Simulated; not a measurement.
## Several settings converged on a (100) slab of RbHO (cut from a parent of space group no. 11; 12 atoms in the cell)

```
CELL_PARAMETERS angstrom
      4.13542     0.00000     0.00000
      0.00000     5.92270     0.00000
      0.00000     0.00000    21.87249
ATOMIC_POSITIONS crystal
  Rb 0.25000 0.83002 0.43988
  Rb 0.75000 0.31289 0.37607
  H  0.25000 0.41190 0.49592
  H  0.75000 0.73102 0.32004
  O  0.25000 0.28494 0.46853
  O  0.75000 0.85797 0.34742
  Rb 0.25000 0.65861 0.62392
  Rb 0.75000 0.14147 0.56012
  H  0.25000 0.24048 0.67996
  H  0.75000 0.55960 0.50408
  O  0.25000 0.11353 0.65258
  O  0.75000 0.68655 0.53146
```

Base method: PBEsol, default PAW files made with PBE (plane waves).

Base settings: basis.ecutwfc = 420 eV; kpoints.mp_grid.grid = 6 4 1; hamiltonian.xc = pbesol; hamiltonian.pseudopotentials = {kind: paw} (the program's default PAW files); scf.occupations.method = fermi_dirac; scf.occupations.width = 0.05 eV.

The count of work is k-points × plane waves × bands × iterations; it is no time. Core times come from one kind of shared machine, to one figure; runs under 30 s give none.

**The vacuum**

The mesh stays at the base's, so the ladder's end is converged at best in this setting alone.

Only quantities that move along the ladder and can be compared are tabulated.

```tsv
vacuum between outermost atoms (Å)	free energy less the last step's (meV/atom)	largest difference of a force vector from the last step's (eV/Å)	gap on the mesh (eV)	count of work / last
3.0	3.56	0.066	2.287	0.32
4.0	1.39	0.025	2.423	0.31
5.0	0.51	0.009	2.515	0.34
6.0	0.22	0.003	2.576	0.37
7.0	0.07	0.001	2.612	0.39
8.0	0.03	0.000	2.632	0.42
10.0	-0.02	0.000	2.648	0.47
12.0	0.00	0.000	2.652	0.52
14.0	0.01	0.000	2.653	0.58
17.0	0.01	0.000	2.653	0.66
20.0	0.01	0.001	2.653	0.74
25.0	0.01	0.000	2.653	0.87
30.0	0.00	0.000	2.653	1.0
```

Smallest vacuum between outermost atoms (Å) that holds the gap on the mesh within 0.05 eV of the last step, with all finer ones: 7.0, at 0.39 of the last step's count of work; the step before is off by 0.077 eV.

Smallest vacuum between outermost atoms (Å) that holds the forces within 0.02 eV/Å of the last step, with all finer ones: 5.0, at 0.34 of the last step's count of work; the step before is off by 0.025 eV/Å.

Smallest vacuum between outermost atoms (Å) that holds the free energy within 1 meV/atom of the last step, with all finer ones: 5.0, at 0.34 of the last step's count of work; the step before is off by 1.4 meV/atom.

**The plane-wave cutoff**

The mesh stays at the base's, so the ladder's end is converged at best in this setting alone.

Only quantities that move along the ladder and can be compared are tabulated.

```tsv
basis.ecutwfc	free energy less the last step's (meV/atom)	largest difference of a force vector from the last step's (eV/Å)	gap on the mesh (eV)	count of work / last
210 eV	1746.43	0.899	2.496	0.14
250 eV	647.75	0.331	2.625	0.16
295 eV	196.20	0.065	2.639	0.21
355 eV	32.72	0.031	2.650	0.27
420 eV	4.04	0.024	2.653	0.35
505 eV	0.89	0.013	2.653	0.47
630 eV	0.33	0.005	2.653	0.65
840 eV	0.00	0.000	2.653	1.0
```

Coarsest basis.ecutwfc that holds the free energy within 2 meV/atom of the last step, with all finer ones: 505 eV; the step before is off by 4.0 meV/atom.

Coarsest basis.ecutwfc that holds the gap on the mesh within 0.02 eV of the last step, with all finer ones: 295 eV, at 0.21 of the last step's count of work; the step before is off by 0.028 eV.

**The depth of the relaxed slab**

On a (100) slab of RbHO (cut from a parent of space group no. 11; 6 atoms in the cell), and deeper slabs.

In this ladder: relax = atoms; relax.f_tol = 0.02 eV/Å.

Surface energy = (E_slab − N e_bulk)/2A, with e_bulk from the bulk crystal on its finest mesh (801 k-points); errors per atom of slab and bulk, whose meshes differ, grow with N.

The mesh stays at the base's, so the ladder's end is converged at best in this setting alone.

Only quantities that move along the ladder and can be compared are tabulated.

| atoms | surface energy (J/m²) | gap on the mesh (eV) | relaxation steps | core time / last (rough) |
|---|---|---|---|---|
| 6 | 0.155 | 2.935 | 9 | 0.06 |
| 18 | 0.179 | 2.880 | 9 | 0.3 |
| 24 | 0.178 | 2.903 | 8 | 0.5 |
| 30 | 0.175 | 2.909 | 9 | 1 |

Smallest size that holds the surface energy within 0.01 J/m² of the last step, with all finer ones: 18, at about 0.3 of the last step's time; the step before is off by 0.020 J/m².

Smallest size that holds the gap on the mesh within 0.02 eV of the last step, with all finer ones: 24; the step before is off by 0.029 eV.

On the base run: the starting cell comes from a database of computed structures (which also holds hypothetical and non-ambient phases and stackings), without a prior relaxation at this level. The slab is cut from that crystal, and its faces are unrelaxed. Its lattice was rescaled by up to half a per cent. Spin polarisation is off, though cut faces can carry moments; a gap of a slab can lie between surface states. In the base run, forces exceed 1 eV/Å.

Left out of this page: 1 run of the series outside the window shown, repeating another row's setting, or not comparable.

Keys are those of the program.
